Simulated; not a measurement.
# CsSnI3, response to strain

Base system: CsSnI₃ in the cubic perovskite structure (space group Pm-3m, No. 221).

```xyz
5
Lattice="6.2713 0.0000 0.0000 0.0000 6.2713 0.0000 0.0000 0.0000 6.2713" Properties=species:S:1:pos:R:3 pbc="T T T"
Cs     0.0000     0.0000     0.0000
Sn     3.1357     3.1357     3.1357
I      3.1357     0.0000     3.1357
I      0.0000     3.1357     3.1357
I      3.1357     3.1357     0.0000
```

Cartesian axes are those of the cell as printed.

Strains are applied to the cell and any free atomic positions relax; under biaxial strain the out-of-plane vector relaxes too.

Calculations: PBE (plane waves to 420 eV, PAW, spin-orbit coupling left out).

Candidates:
(a) biaxial strain +1.00 %, plane normal [111], relaxed out of plane
(b) biaxial strain +0.50 %, plane normal [111], relaxed out of plane
(c) biaxial strain +2.00 %, plane normal [111], relaxed out of plane
(d) biaxial strain +2.50 %, plane normal [111], relaxed out of plane
(e) biaxial strain +1.50 %, plane normal [111], relaxed out of plane

Problem. Order them by out-of-plane strain, highest first.

Solution. (b) biaxial strain +0.50 %, plane normal [111], relaxed out of plane (-0.09 %), (a) biaxial strain +1.00 %, plane normal [111], relaxed out of plane (-0.67 %), (e) biaxial strain +1.50 %, plane normal [111], relaxed out of plane (-1.25 %), (c) biaxial strain +2.00 %, plane normal [111], relaxed out of plane (-1.83 %), (d) biaxial strain +2.50 %, plane normal [111], relaxed out of plane (-2.40 %)

Whether these cells are dynamically stable was not tested. Many cubic perovskites are stable only at high temperature; tilts and polar distortions were not tested.

The program is a quantum-chemistry and plane-wave code.
